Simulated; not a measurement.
Cell of Sc-slab on GaN-ML (a run towards one local minimum of the spacing) (facing atoms over hollows or bridges; GaN-ML a predicted or substrate-bound sheet, here free; layers strained to one cell), atoms relaxed in a fixed cell:

```
GaSc4N
1.0
    3.20705     0.00000     0.00000
   -1.60352     2.77738     0.00000
    0.00000     0.00000    28.75000
Ga N Sc
1 1 4
Direct
  0.33333   0.66667   0.33436
  0.66667   0.33333   0.32630
  0.00000   0.00000   0.41227
  0.33333   0.66667   0.49967
  0.00000   0.00000   0.59031
  0.33333   0.66667   0.67883
```

Method: PBE+D3(BJ) (plane waves to 420 eV, PAW). No spin–orbit coupling. Its k-point mesh 15×15×1, Fermi–Dirac width 0.05 eV. A dipole correction is on.

Q: Give the plane-averaged electrostatic potential energy of an electron along the normal (the smooth PAW potential), about its mean over the cell, from 5 Å under the lowest atom to 5 Å over the highest.

A: 
```tsv
z (Å)	V (eV)
4.456	4.38
4.744	4.38
5.175	4.38
5.462	4.38
5.750	4.38
6.181	4.38
6.469	4.37
6.756	4.37
7.187	4.33
7.475	4.26
7.906	3.96
8.194	3.39
8.481	1.99
8.912	-5.53
9.200	-12.34
9.487	-14.45
9.919	-8.72
10.206	-4.56
10.494	-1.60
10.925	-1.88
11.212	-5.15
11.500	-10.01
11.931	-12.99
12.219	-9.35
12.650	-1.99
12.937	0.58
13.225	0.83
13.656	-3.09
13.944	-8.20
14.231	-12.50
14.662	-10.51
14.950	-5.26
15.237	-1.06
15.669	1.31
15.956	0.29
16.244	-2.89
16.675	-10.50
16.962	-13.07
17.394	-8.19
17.681	-3.06
17.969	0.22
18.400	0.91
18.688	-1.50
18.975	-6.07
19.406	-13.05
19.694	-12.66
19.981	-8.25
20.412	-1.66
20.700	0.90
20.987	2.34
21.419	3.50
21.706	3.89
22.137	4.18
22.425	4.27
22.712	4.32
23.144	4.36
23.431	4.37
23.719	4.37
24.150	4.38
24.437	4.38
```
